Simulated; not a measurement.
**What uniaxial strain ε_xx = +1.80 % does to GaN**

Start from GaN in the wurtzite structure (space group P6_3mc, No. 186; a = 3.218 Å, c = 5.243 Å). Axes: x lies along a and z along c of the hexagonal cell.

Perturbation: the cell is stretched by 1.80 % along x with no lateral relaxation, atoms relaxed at fixed cell.

Calculations: PBE, without spin-orbit coupling. Settings: 12×12×6 k-points, 0.05 eV Fermi–Dirac smearing.

| quantity | base | changed | shift |
|---|---|---|---|
| volume per atom | 11.76 Å³ | 11.97 Å³ | +0.21 Å³ |
| shortest interatomic distance | 1.967 Å | 1.976 Å | +0.009 Å |
| energy relative to the base (free energy F) | 0 meV/atom | +3.7 meV/atom | +3.7 meV/atom |
| pressure (mean of the normal stresses, compression positive) | 0.00 GPa | -2.96 GPa | -2.96 GPa |
| band gap | 1.71 eV | 1.57 eV | -0.14 eV |
| gap character | direct at Γ | direct at Γ | – |
| electron mass | 0.14 mₑ along c, 0.16 mₑ across (at Γ) | 0.14 mₑ along z, 0.15 mₑ across (at Γ) | – |
| valence-band top at Γ (three highest levels, from the VBM) | 0.00, 0.00, -0.04 eV | 0.00, -0.03, -0.09 eV | – |
| largest internal atomic displacement | – | 0.010 Å | – |
| stress (xx, yy, zz, yz, xz, xy; compression positive) | – | (-5.57, -1.93, -1.37, 0.00, 0.00, 0.00) GPa | – |

Final structure:

```yaml
crystal:
  lattice:
    - [3.27630, 0.00000, 0.00000]
    - [-1.63815, 2.78719, 0.00000]
    - [0.00000, 0.00000, 5.24320]
  atoms:
    - { symbol: Ga, position: [0.33296, 0.66591, 0.99946] }
    - { symbol: Ga, position: [0.66704, 0.33409, 0.49946] }
    - { symbol: N, position: [0.33163, 0.66326, 0.37754] }
    - { symbol: N, position: [0.66837, 0.33674, 0.87754] }
```

Masses are band curvatures over ±0.01 Å⁻¹ around the edge. No phonon test of stability was made. k-point labels follow each cell's own Brillouin zone.
